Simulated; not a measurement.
Electronic density of states of amorphous carbon (C$_{192}$), density 2.32 g/cm³, on a 2×2×2 Γ-centred mesh with a Gaussian width of 0.1 eV; energies count from the Fermi level. Cell and mesh are small, so fine structure isn't converged. The numbers are results of PBE-D3(BJ), scalar-relativistic without spin-orbit coupling (plane waves to 420 eV, PAW), not measurements. Sampling: a 2×2×2 Γ-centred mesh; Fermi-Dirac width 0.01 eV; collinear spin, started from moments on atoms (at the end a net moment of 2.2 μB, with unpaired spins of both signs, a broken-symmetry state; no other order was tried). In the spin-polarised cell the level spacing at the Fermi energy can part levels of unlike spin. The levels at the Fermi energy are partly filled. A closed spacing in one fast-quenched cell at PBE doesn't show the material to be a metal.

Preparation: random packing, a CHGNet melt and quench, and a DFT relaxation. The hot cell started wider than the set density and was brought back towards it in steps. It is the lowest in DFT energy of 4 quenches. It is a model cell: composition and starting density were chosen by hand, and all elements were melted together. The geometry includes D3(BJ) dispersion. Its density started from a set value of 2.36 and ended at 2.32 g/cm³. The simulated quench (nominally 770 K/ps over its main leg) is rapid and tends to freeze in more defects than a deposited or slowly cooled glass has. Values belong to this one cell and scatter from quench to quench. Volume and shape were free in the relaxation. On a 2×2×2 Γ-centred mesh force components of up to 0.19 eV/Å stay, since the relaxation ran on one k-point at (1/4, 1/4, 1/4).

(E - EF (eV), states/(eV atom)): (-12.00, 0.18); (-11.90, 0.18); (-11.80, 0.16); (-11.70, 0.15); (-11.60, 0.16); (-11.50, 0.19); (-11.40, 0.17); (-11.30, 0.17); (-11.20, 0.16); (-11.10, 0.16); (-11.00, 0.17); (-10.90, 0.18); (-10.80, 0.17); (-10.70, 0.18); (-10.60, 0.18); (-10.50, 0.17); (-10.40, 0.20); (-10.30, 0.19); (-10.20, 0.18); (-10.10, 0.19); (-10.00, 0.19); (-9.90, 0.19); (-9.80, 0.19); (-9.70, 0.19); (-9.60, 0.20); (-9.50, 0.22); (-9.40, 0.22); (-9.30, 0.22); (-9.20, 0.21); (-9.10, 0.21); (-9.00, 0.21); (-8.90, 0.24); (-8.80, 0.24); (-8.70, 0.23); (-8.60, 0.23); (-8.50, 0.23); (-8.40, 0.25); (-8.30, 0.27); (-8.20, 0.27); (-8.10, 0.27); (-8.00, 0.27); (-7.90, 0.26); (-7.80, 0.27); (-7.70, 0.28); (-7.60, 0.28); (-7.50, 0.29); (-7.40, 0.29); (-7.30, 0.30); (-7.20, 0.31); (-7.10, 0.30); (-7.00, 0.30); (-6.90, 0.31); (-6.80, 0.33); (-6.70, 0.34); (-6.60, 0.33); (-6.50, 0.33); (-6.40, 0.34); (-6.30, 0.34); (-6.20, 0.33); (-6.10, 0.32); (-6.00, 0.34); (-5.90, 0.37); (-5.80, 0.37); (-5.70, 0.35); (-5.60, 0.34); (-5.50, 0.32); (-5.40, 0.33); (-5.30, 0.37); (-5.20, 0.34); (-5.10, 0.32); (-5.00, 0.31); (-4.90, 0.31); (-4.80, 0.31); (-4.70, 0.32); (-4.60, 0.32); (-4.50, 0.33); (-4.40, 0.32); (-4.30, 0.33); (-4.20, 0.33); (-4.10, 0.29); (-4.00, 0.28); (-3.90, 0.26); (-3.80, 0.23); (-3.70, 0.22); (-3.60, 0.21); (-3.50, 0.20); (-3.40, 0.21); (-3.30, 0.22); (-3.20, 0.23); (-3.10, 0.22); (-3.00, 0.20); (-2.90, 0.19); (-2.80, 0.20); (-2.70, 0.20); (-2.60, 0.20); (-2.50, 0.20); (-2.40, 0.19); (-2.30, 0.18); (-2.20, 0.19); (-2.10, 0.20); (-2.00, 0.21); (-1.90, 0.20); (-1.80, 0.20); (-1.70, 0.20); (-1.60, 0.18); (-1.50, 0.19); (-1.40, 0.19); (-1.30, 0.18); (-1.20, 0.17); (-1.10, 0.18); (-1.00, 0.18); (-0.90, 0.19); (-0.80, 0.19); (-0.70, 0.16); (-0.60, 0.14); (-0.50, 0.14); (-0.40, 0.14); (-0.30, 0.15); (-0.20, 0.14); (-0.10, 0.14); (0.00, 0.13); (0.10, 0.12); (0.20, 0.12); (0.30, 0.13); (0.40, 0.13); (0.50, 0.12); (0.60, 0.13); (0.70, 0.13); (0.80, 0.13); (0.90, 0.12); (1.00, 0.13); (1.10, 0.14); (1.20, 0.13); (1.30, 0.13); (1.40, 0.14); (1.50, 0.14); (1.60, 0.15); (1.70, 0.16); (1.80, 0.16); (1.90, 0.17); (2.00, 0.16); (2.10, 0.15); (2.20, 0.15); (2.30, 0.17); (2.40, 0.19); (2.50, 0.16); (2.60, 0.16); (2.70, 0.17); (2.80, 0.15); (2.90, 0.14); (3.00, 0.16); (3.10, 0.17); (3.20, 0.14); (3.30, 0.15); (3.40, 0.16); (3.50, 0.14); (3.60, 0.15); (3.70, 0.16); (3.80, 0.16); (3.90, 0.16); (4.00, 0.16)
